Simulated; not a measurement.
Consider a (001) superlattice of 1 unit cells of PbTiO3 and 7 of SrHfO3 (both in the cubic perovskite type), in-plane lattice that of KTaO3; the cell holds Pb1O24Ti1Sr7Hf7 (PbTiO3 and SrHfO3 held in this type, which need not be the stable form; untilted, as the cell's symmetry holds it, where a distortion can lie lower; ending polar, in P4mm, with cations shifted against oxygen along the normal, so no longer cubic).

The numbers are results of PBE (plane waves to 420 eV, PAW), not measurements. Spin–orbit coupling is left out; the runs are not spin-polarised; with elements this heavy it can move edges by tenths of an eV. Its k-point mesh 6×6×1, Fermi–Dirac width 0.01 eV.

Task: Predict its period and gap.

Result: The period comes out as 34.39 Å (a mean c/a of 1.07) and the in-plane lattice vector is 4.025 Å. The strain of bulk PbTiO3 held on this lattice, in plane and along the normal is +1.46 %, then -1.16 % and the strain of bulk SrHfO3 held on this lattice, in plane and along the normal is -3.03 %, then +1.45 %. Layers with these bulk strains would stack to only about 33.4 Å; the superlattice grew longer as it relaxed into its polar state. The PBE gap of the superlattice over the mesh and listed points off it is 1.83 eV.
